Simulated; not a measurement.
Consider the energy of one form of Si over another. The value is E(A) − E(B), in meV per atom.

A: Si (Fd-3m), 34 atoms in the cell; this is the type-II clathrate framework of silicon without guest atoms, a known metastable form, here from a cell built by hand, k-point mesh 4×4×4 on the run's own vectors.
```
Si
1.0
    0.00000     7.37182     7.37182
    7.37182     0.00000     7.37182
    7.37182     7.37182     0.00000
Si
34
Direct
  0.75000   0.75000   0.75000
  0.50000   0.50000   0.50000
  0.84205   0.84205   0.84205
  0.40795   0.40795   0.40795
  0.47384   0.84205   0.84205
  0.40795   0.40795   0.77616
  0.84205   0.47384   0.84205
  0.77616   0.40795   0.40795
  0.84205   0.84205   0.47384
  0.40795   0.77616   0.40795
  0.99545   0.61953   0.38957
  0.38957   0.99545   0.61953
  0.61953   0.38957   0.99545
  0.25455   0.86043   0.63047
  0.86043   0.63047   0.25455
  0.63047   0.25455   0.86043
  0.61953   0.99545   0.99545
  0.99545   0.38957   0.99545
  0.38957   0.61953   0.99545
  0.25455   0.63047   0.86043
  0.25455   0.25455   0.63047
  0.25455   0.86043   0.25455
  0.99545   0.38957   0.61953
  0.99545   0.61953   0.99545
  0.99545   0.99545   0.38957
  0.63047   0.25455   0.25455
  0.25455   0.25455   0.86043
  0.86043   0.25455   0.63047
  0.38957   0.99545   0.99545
  0.61953   0.99545   0.38957
  0.99545   0.99545   0.61953
  0.86043   0.25455   0.25455
  0.63047   0.86043   0.25455
  0.25455   0.63047   0.25455
```

B: Si (diamond, Fd-3m), 2 atoms in the cell, k-point mesh 10×10×10 on the run's own vectors.
```
Si
1.0
    0.00000     2.73485     2.73485
    2.73485     0.00000     2.73485
    2.73485     2.73485     0.00000
Si
2
Direct
  0.75000   0.75000   0.75000
  0.50000   0.50000   0.50000
```

Computed with an electronic-structure code (plane waves, PAW), its PAW set soft_1, cutoff 420 eV, 500 eV for r2SCAN. The structures are at rest with PBE; other levels are single points on them. HSE06 runs on coarser k-point meshes, mended by the PBE difference between the two meshes. Neutral cells; Fermi-Dirac smearing of at most 0.05 eV in the solids, energies taken to zero width. The lattices are those relaxed with PBE, so at other levels the solids can be strained, which adds to the spread. Larger cells are relaxed from a start prepared with the learned potential CHGNet, on a coarser mesh till forces fall under 0.03 eV/Å, which some starts already meet. A dispersion term (D3(BJ), or D4 for r2SCAN) was computed beside these levels and is taken off wherever the name lacks it. Space groups of crystals are read within 0.01 Å. No zero-point or thermal terms. No structure search was made; lower ones may exist. No phonons were computed, so the higher form may be unstable once its symmetry is let go.

### Question
Predict the value from PBE.

### Answer
51 meV/atom for A less B, so Si (diamond, Fd-3m) (B) lies lower.

### Question
List the value at the remaining levels and say how far they part.

### Answer
| Level | value (meV/atom) | less PBE |
|---|---|---|
| r2SCAN | 81 | 30 |
| HSE06 | 65 | 14 |

The levels shown span 30 meV/atom, from PBE (51) to r2SCAN (81).

The program is a quantum-chemistry and plane-wave code.
